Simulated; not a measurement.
## PbO: stress against strain

PbO (litharge, P4/nmm, 18.537 Å³/atom at rest, c along z) under an equal strain ε in the (001) plane with the normal axis free, as in a coherent film. PBEsol-D3(BJ) in a plane-wave DFT program (PAW, default set), 420 eV, 8×8×7 Γ-centred mesh, Fermi-Dirac smearing 0.05 eV; ions are relaxed within the symmetry of each cell. Stress is positive for a compressed cell.

Here s stands for strain and y for stress xx.

| strain (%) | stress xx (GPa) |
|---|---|
| -1.20 | 1.53 |
| -0.60 | 0.75 |
| 0.00 | 0.00 |
| 0.60 | -0.69 |
| 1.20 | -1.35 |
| 3.00 | ? |

Using a straight line, estimate the missing y at s = 3.00 from the other rows, showing the fit.

Means: s 0, y 0.048. About the means, the sum of products is -4.3200 and the sum of squares of s is 3.6000; the slope is their ratio. Least squares gives y = 0.048 - 1.2000·s. Residuals (row less fit): 0.042, -0.018, -0.048, -0.018, 0.042; standard error 0.046 (degrees of freedom: 3). The slope gives the biaxial elastic modulus of this plane = 120 ± 2 GPa. At the withheld row, y = 0.048 - 1.2000 × 3.0 = -3.552 GPa. The calculation gives -3.05 GPa, 0.502 GPa above the prediction (11.0 % of the range of y in the table). The row lies outside the fitted rows, so this is an extrapolation. From the scatter of the fitted rows alone, a prediction at this place has a standard error of 0.089 GPa, so the miss is 5.6 times that.

One order more, fitted to all 11 runs of the series, follows each within 0.01, so the miss is the next term of a smooth law. Rows are the converged runs of the series near zero and its far end; series whose fitted rows scatter by over a few per cent of the range, as at a crossing or softening among them, aren't shown in this form. Most that stay on the fit to the last digits aren't either.
